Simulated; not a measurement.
A calculation on Si (Cmcm, No. 63, 12 atoms in the cell; start mp-1095269; another form than the element's usual one) returned cohesive energy 4.85 eV/atom, band gap 0.40 eV.

Task: Which level of theory produced these numbers?
A) PBEsol
B) r²SCAN+rVV10
C) r²SCAN
D) LDA

Result: A, PBEsol

The others give: r²SCAN 4.56 eV/atom, 0.70 eV; LDA 5.20 eV/atom, 0.38 eV; r²SCAN+rVV10 4.70 eV/atom, 0.65 eV.

Unless a cell is named, each level is at its own relaxed cell (LDA 21.18, PBEsol 21.56, r²SCAN 21.70, r²SCAN+rVV10 21.58 Å³/atom).

Density-functional gaps are differences of (generalised) Kohn–Sham levels.

Caveats: the relaxation could not lower the start's symmetry, so the cell can be a saddle point above a distorted one (r²SCAN, LDA, r²SCAN+rVV10, PBEsol). The program's density-functional and Hartree–Fock values are scalar-relativistic unless marked +SOC, with PAW data made under PBE.

A start named mp-… is a Materials Project structure, which need not be a measured phase.
